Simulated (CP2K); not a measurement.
**Worked example: self-consistent single point of AgGaS2 (I-42d, 8 atoms in the cell) in CP2K**

Computed with CP2K with PBE, GPW, DZVP-MOLOPT-SR-GTH basis, GTH-PBE potentials (GTH_POTENTIALS).

The input file:

```
&GLOBAL
  PROJECT aggas2
  RUN_TYPE ENERGY_FORCE
  PRINT_LEVEL MEDIUM
&END GLOBAL
&FORCE_EVAL
  METHOD Quickstep
  STRESS_TENSOR ANALYTICAL
  &DFT
    BASIS_SET_FILE_NAME BASIS_MOLOPT
    POTENTIAL_FILE_NAME GTH_POTENTIALS
    &QS
      METHOD GPW
      EPS_DEFAULT 1E-10
    &END QS
    &MGRID
      CUTOFF 600
      REL_CUTOFF 40
      NGRIDS 5
    &END MGRID
    &SCF
      SCF_GUESS ATOMIC
      EPS_SCF 1E-6
      MAX_SCF 100
      ADDED_MOS 12
      &DIAGONALIZATION
        ALGORITHM STANDARD
      &END DIAGONALIZATION
      &MIXING
        METHOD BROYDEN_MIXING
        ALPHA 0.3
        NBUFFER 12
      &END MIXING
      &SMEAR ON
        METHOD FERMI_DIRAC
        ELECTRONIC_TEMPERATURE [K] 232.09
      &END SMEAR
    &END SCF
    &KPOINTS
      SCHEME MONKHORST-PACK 4 4 4
      GAMMA_CENTERED T
    &END KPOINTS
    &XC
      &XC_FUNCTIONAL PBE
      &END XC_FUNCTIONAL
    &END XC
    &PRINT
      &MO
        EIGENVALUES T
        OCCUPATION_NUMBERS T
        NDIGITS 8
        FILENAME mo
        &EACH
          QS_SCF 0
        &END EACH
        ADD_LAST NUMERIC
      &END MO
      &MULLIKEN ON
      &END MULLIKEN
    &END PRINT
  &END DFT
  &SUBSYS
    &CELL
      A 6.71102600 0.00000000 0.00000000
      B 1.54635400 6.53044100 0.00000000
      C -4.12869000 -3.26522100 4.16294700
      PERIODIC XYZ
    &END CELL
    &COORD
      Ga       4.12869000     3.26522050     0.00000000
      Ga       0.77317700     3.26522025     2.08147350
      Ag       0.00000000     0.00000000     0.00000000
      Ag       3.35551300    -0.00000025     2.08147350
      S        5.26415594     3.95091657     1.91495562
      S        1.90864294     3.95091678     0.16651788
      S        0.92887906     0.94691367     2.24799138
      S        0.15570206    -2.31830703     3.99642912
    &END COORD
    &KIND Ga
      BASIS_SET DZVP-MOLOPT-SR-GTH-q13
      POTENTIAL GTH-PBE-q13
    &END KIND
    &KIND Ag
      BASIS_SET DZVP-MOLOPT-SR-GTH-q11
      POTENTIAL GTH-PBE-q11
    &END KIND
    &KIND S
      BASIS_SET DZVP-MOLOPT-SR-GTH-q6
      POTENTIAL GTH-PBE-q6
    &END KIND
  &END SUBSYS
  &PRINT
    &FORCES ON
    &END FORCES
    &STRESS_TENSOR ON
    &END STRESS_TENSOR
  &END PRINT
&END FORCE_EVAL
```

Output (repeated stretches shortened):

```
 GLOBAL| Method name                                                        CP2K
 GLOBAL| Project name                                                     aggas2
 GLOBAL| Run type                                                   ENERGY_FORCE

 CELL| Volume [angstrom^3]:                                           182.445146
 CELL| Vector a [angstrom]:       6.711     0.000     0.000   |a| =     6.711026
 CELL| Vector b [angstrom]:       1.546     6.530     0.000   |b| =     6.711026
 CELL| Vector c [angstrom]:      -4.129    -3.265     4.163   |c| =     6.711027
 CELL| Angle (b,c), alpha [degree]:                                   127.967179
 CELL| Angle (a,c), beta  [degree]:                                   127.967174
 CELL| Angle (a,b), gamma [degree]:                                    76.678205
 CELL| Numerically orthorhombic:                                              NO
 CELL| Periodicity                                                           XYZ

 DFT| Spin restricted Kohn-Sham (RKS) calculation                            RKS
 DFT| Multiplicity                                                             1
 DFT| Number of spin states                                                    1
 DFT| Charge                                                                   0
 DFT| XC density smoothing                                                  NONE
 DFT| XC derivatives                                                          PW

 QS| Method:                                                                 GPW
 QS| Density plane wave grid type                        NON-SPHERICAL FULLSPACE
 QS| Number of grid levels:                                                    5
 QS| Density cutoff [a.u.]:                                                300.0
 QS| Multi grid cutoff [a.u.]: 1) grid level                               300.0
   [... lines left out ...]
 BRILLOUIN| Wavefunction type                                            COMPLEX
 BRILLOUIN| List of Kpoints [2 Pi/Bohr]                                       36
 BRILLOUIN| Number           Weight            X              Y              Z
 BRILLOUIN|     1           0.03125       -0.25000       -0.25000       -0.25000
 BRILLOUIN|     2           0.03125       -0.25000       -0.25000        0.00000
 BRILLOUIN|     3           0.03125       -0.25000       -0.25000        0.25000
   [... 33 lines left out ...]
 *******************************************************************************

 Extrapolation method: initial_guess

 Re-scaling the density matrix to get the right number of electrons
                  # Electrons              Trace(P)               Scaling factor
                           72                72.000                        1.000

 Number of electrons:                                                         72
 Number of occupied orbitals:                                                 36
 Number of molecular orbitals:                                                48

 Number of orbital functions:                                                152
 Number of independent orbital functions:                                    152
 SCF WAVEFUNCTION OPTIMIZATION

  Step     Update method      Time    Convergence         Total energy    Change
     1 NoMix/Diag. 0.30E+00      -     1.28628159      -264.3468990384 -2.64E+02
     2 Broy./Diag. 0.30E+00      -     0.08956506      -264.2867380346  6.02E-02
     3 Broy./Diag. 0.30E+00      -     0.08166257      -264.2491367412  3.76E-02
     4 Broy./Diag. 0.30E+00      -     0.01471268      -264.2624044128 -1.33E-02
     5 Broy./Diag. 0.30E+00      -     0.00250136      -264.2636899657 -1.29E-03
     6 Broy./Diag. 0.30E+00      -     0.00146538      -264.2346886709  2.90E-02
     7 Broy./Diag. 0.30E+00      -     0.00029624      -264.2205384941  1.42E-02
     8 Broy./Diag. 0.30E+00      -     0.00023656      -264.2228792324 -2.34E-03
     9 Broy./Diag. 0.30E+00      -     0.00009367      -264.2251216623 -2.24E-03
    10 Broy./Diag. 0.30E+00      -     0.00001149      -264.2252288153 -1.07E-04
    11 Broy./Diag. 0.30E+00      -     0.00001113      -264.2250877270  1.41E-04
    12 Broy./Diag. 0.30E+00      -     0.00000097      -264.2250730387  1.47E-05
  *** SCF run converged in    12 steps ***

  Electronic density on regular grids:        -71.9999999323        0.0000000677
  Core density on regular grids:               71.9999999922       -0.0000000078
  Total charge density on r-space grids:        0.0000000599
  Total charge density g-space grids:           0.0000000599

  Overlap energy of the core charge distribution:               0.00000000162873
  Self energy of the core charge distribution:               -411.07261099881288
  Core Hamiltonian energy:                                    120.91483982561383
  Hartree energy:                                              67.00534165592212
  Exchange-correlation energy:                                -41.07264352309117
  Electronic entropic energy:                                  -0.00000000000060
  Fermi energy:                                                 0.13674072146647

  Total energy:                                              -264.22507303873999
  Total energy (extrapolated to T->0):                       -264.22507303873971

                     Mulliken Population Analysis

 #  Atom  Element  Kind  Atomic population                           Net charge
       1     Ga       1         12.905913                              0.094087
       2     Ga       1         12.905915                              0.094085
       3     Ag       2         11.113052                             -0.113052
       4     Ag       2         11.113053                             -0.113053
       5     S        3          5.990498                              0.009502
       6     S        3          5.990535                              0.009465
       7     S        3          5.990535                              0.009465
       8     S        3          5.990499                              0.009501
 # Total charge                             72.000000                 -0.000000

 ENERGY| Total FORCE_EVAL ( QS ) energy [hartree]           -264.225078529315397

 FORCES| Atomic forces [hartree/bohr]
 FORCES|   Atom     x               y               z               |f|
 FORCES|      1  9.02448553E-07 -5.88945401E-06  7.11756249E-06   9.28222913E-06
 FORCES|      2 -5.54118530E-06  2.18249206E-06  7.20731982E-06   9.34951684E-06
 FORCES|      3 -8.29671047E-07  2.42951699E-06  9.09025165E-07   2.72345986E-06
 FORCES|      4  2.12392385E-06 -1.31297662E-06  7.58730194E-07   2.60971869E-06
 FORCES|      5 -4.41054352E-04  5.58455978E-04  7.11409197E-04   1.00623311E-03
 FORCES|      6 -4.42685316E-04  5.59154060E-04 -7.14609029E-04   1.00959874E-03
 FORCES|      7  4.42088304E-04 -5.59666417E-04 -7.14622387E-04   1.00963049E-03
 FORCES|      8  4.41791334E-04 -5.57887499E-04  7.11368777E-04   1.00621249E-03
 FORCES| Sum    -3.20451363E-06 -2.53430071E-06  9.53919440E-06
 FORCES| Total atomic force                                       1.03772741E-05

 STRESS| Analytical stress tensor [bar]
 STRESS|                        x                   y                   z
 STRESS|      x       -1.05234189853E+04   2.98087000501E+03  -1.27051207925E+02
 STRESS|      y        2.98087000501E+03  -1.19352416380E+04  -1.00495477517E+02
 STRESS|      z       -1.27051207925E+02  -1.00495477517E+02  -1.43384975666E+04
 STRESS| 1/3 Trace                                            -1.22657193966E+04
```

The run converged in 12 iterations.

The starting cell has typed, rounded lattice constants, without a prior relaxation at this level. Its lattice was rescaled by a random factor within 2.5 % of one. Values carry the incompleteness of an atom-centred basis.

Cost on one core of a shared machine: roughly 40 s.
